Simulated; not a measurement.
## Cu under a change: x(Au) = 0.25, 4 atoms, Pm-3m

Start from Cu in the fcc (Cu type) structure (space group Fm-3m, No. 225; a = 3.577 Å).

The other end (x = 1) is Au in the fcc (Cu type) structure (space group Fm-3m, No. 225): 17.54 Å³/atom, gap zero.

It is then changed as follows: Au replaces 25.0 % of the Cu, ordered in a cell of 4 atoms (starting symmetry Pm-3m) and fully relaxed.

The values are results of plane-wave PAW DFT at the r2SCAN level (unnamed code 500 eV), no spin-orbit coupling, not measurements. Γ-centred 13×13×13 mesh, Fermi–Dirac width 0.05 eV, for the changed cell.

| quantity | base | changed | shift |
|---|---|---|---|
| volume per atom | 11.44 Å³ | 13.02 Å³ | +1.58 Å³ |
| density | 9.22 g/cm³ | 12.36 g/cm³ | +3.131 g/cm³ |
| shortest interatomic distance | 2.529 Å | 2.641 Å | +0.112 Å |
| band gap | zero | zero | – |
| mixing energy (to 0.01 eV only: unlike meshes or grids) | – | -0.04 eV/atom | – |
| deviation of the volume from the linear (Vegard-type) interpolation | – | +0.5 % | – |

Final structure:

```
CELL_PARAMETERS angstrom
      3.73476     0.00000     0.00000
      0.00000     3.73476     0.00000
      0.00000     0.00000     3.73476
ATOMIC_POSITIONS crystal
  Cu 0.00000 0.00000 0.50000
  Cu 0.50000 0.00000 0.00000
  Cu 0.00000 0.50000 0.00000
  Au 0.50000 0.50000 0.50000
```

Each cell is one ordered arrangement of few atoms, which overstates ordering effects compared with a random alloy. No phonon test of stability was made. The final runs are not spin-polarised.
